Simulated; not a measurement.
Step 3 of a relaxation of a melt-quenched model of amorphous silicon nitride (Si30N40). It is a model cell: composition and starting density were chosen by hand, and all elements were melted together.

```xyz
70
Lattice="9.4495 -0.1256 -0.0940 -0.1256 9.4884 -0.2020 -0.0940 -0.2020 9.4994" Properties=species:S:1:pos:R:3 pbc="T T T"
Si     3.3374     9.0140     7.3061
Si     8.9640     7.3627     1.0893
Si     8.1802     5.2414     2.3132
Si     3.1105     2.5377     6.9398
Si     7.1931     2.2101     1.7951
Si     1.0605     7.6479     8.2409
Si     1.5246     7.1067     2.6184
Si     9.2044     1.3617     4.0233
Si     1.8215     4.7699     7.2050
Si     1.8425     6.1014     5.0996
Si     6.0644     0.5458     3.1096
Si     4.0301     9.3244     0.5831
Si     8.8161     0.2260     9.2867
Si     6.0754     3.6178     6.7107
Si     1.2337     9.2473     5.1810
Si     5.9809     1.2947     8.4235
Si     8.9709     2.6332     0.1888
Si     4.1055     1.5409     5.0227
Si     8.7717     4.1273     5.0916
Si     2.9763     6.6162    -0.0339
Si     4.5049     6.2571     6.9972
Si     6.0107     7.3439     2.5935
Si     1.5082     0.5801     2.0903
Si     3.9050     2.3965     2.1947
Si     4.2750     3.9668     9.1425
Si     6.2961     5.8929     4.5999
Si     1.9502     3.4390     4.3771
Si     8.2289     1.4338     6.6592
Si     3.6836     5.2922     2.5689
Si     5.8568     8.8110     5.6316
N      1.2659     0.7052     3.7850
N      1.4314     5.9591     8.6023
N      2.8342     3.4790     8.3368
N      2.8140     8.1111     9.0577
N      7.7500     1.0791     3.0404
N      4.6756     7.9666     6.6379
N      0.4010     1.4660     1.1160
N      5.2995     8.7445     1.7874
N      9.1714     1.5826     8.1300
N      9.1767     0.4990     5.5654
N      5.8395     5.3200     6.2115
N      7.3687     6.7304     1.6919
N      5.1508     5.9345     3.2594
N      7.6496     4.9642     3.9905
N      4.3421     5.7102     8.7704
N      6.7884     0.5404     7.0170
N      7.3749     1.3201     0.2516
N      5.7883     3.1617     8.4681
N      4.7294     2.6279     6.1974
N      5.5761     2.0160     2.3201
N      0.2407     6.0661     1.9948
N      2.9579     6.6106     1.7156
N      7.7096     3.0934     6.1277
N      0.1840     3.1838     4.1378
N      6.5270     7.6376     4.4482
N      0.4361     5.3908     5.9814
N      3.0233     0.8046     6.1791
N      8.9302     8.0015     8.9059
N      3.3131     2.4673     3.8352
N      0.8802     8.4349     1.7062
N      3.1400     0.9688     1.6347
N      8.0776     3.6605     1.3558
N      5.2889     0.3848     4.6049
N      1.6284     8.5015     6.8624
N      2.9591     5.8558     6.3802
N      2.4066     5.0065     3.7953
N      4.5775     0.4204     8.7892
N      1.6085     7.6226     4.3061
N      1.9518     3.3446     6.0908
N      3.9285     3.9515     1.4060
```

Level of theory: PBE, scalar-relativistic without spin-orbit coupling (plane waves to 420 eV, PAW). Sampling: the zone centre alone; Fermi-Dirac width 0.02 eV; no spin polarisation.

Task: List the forces that the calculation returns.

Result: 
```tsv
atom	Fx	Fy	Fz
Si1	-0.03	-0.96	0.23
Si2	0.20	0.04	0.02
Si3	0.28	-0.55	0.28
Si4	0.53	-0.37	0.29
Si5	-0.39	-0.46	0.43
Si6	0.26	0.20	-0.17
Si7	-0.18	-0.08	-0.27
Si8	0.23	-0.82	-0.01
Si9	-0.06	0.06	-0.17
Si10	-0.12	0.36	0.44
Si11	-0.26	-0.28	-0.28
Si12	-0.28	0.43	-0.49
Si13	0.00	-0.20	-0.07
Si14	-0.10	-0.43	-0.06
Si15	0.11	0.17	0.26
Si16	0.70	0.63	0.35
Si17	0.14	-0.10	0.39
Si18	1.63	-0.11	-0.07
Si19	-0.47	0.68	0.48
Si20	0.51	-0.12	0.55
Si21	-0.33	-0.42	-0.13
Si22	-0.62	-0.03	0.15
Si23	-0.05	-0.42	0.84
Si24	0.60	0.59	0.49
Si25	0.43	0.11	0.39
Si26	-0.07	-0.16	0.51
Si27	-0.47	-0.42	0.53
Si28	0.74	0.33	-0.35
Si29	-0.03	-0.04	0.35
Si30	-0.12	-0.26	-0.30
N31	-0.46	0.40	0.01
N32	-0.46	-0.14	-0.32
N33	-0.03	-0.13	-0.27
N34	0.40	0.25	0.01
N35	0.11	0.28	0.33
N36	-0.12	0.23	-0.06
N37	-0.53	0.36	-0.59
N38	0.39	-0.04	0.49
N39	-0.02	0.46	0.25
N40	-0.11	0.54	-0.21
N41	-0.17	0.13	0.22
N42	0.12	0.38	-0.27
N43	-0.19	0.08	-0.71
N44	0.48	0.00	-0.33
N45	0.18	-0.01	-0.18
N46	-0.60	-0.43	0.16
N47	-0.14	-0.03	-0.32
N48	-0.30	-0.12	-0.11
N49	-0.13	0.29	0.29
N50	0.00	0.11	-0.36
N51	-0.10	0.16	-0.11
N52	0.29	-0.27	-0.37
N53	-0.26	0.00	0.27
N54	0.50	-0.47	-0.62
N55	0.03	0.51	0.05
N56	0.44	-0.26	-0.32
N57	-0.47	-0.08	0.53
N58	0.11	-0.14	-0.17
N59	-0.26	0.81	-1.11
N60	-0.20	-0.46	-0.07
N61	-0.10	-0.72	-0.55
N62	0.14	0.21	-0.17
N63	-0.12	0.05	0.30
N64	-0.57	0.17	0.36
N65	0.35	0.04	0.39
N66	0.15	0.39	-0.62
N67	-0.67	-0.11	-0.03
N68	0.05	-0.21	0.01
N69	-0.52	0.12	-0.55
N70	0.01	0.27	0.16
```
(forces in eV/Å)
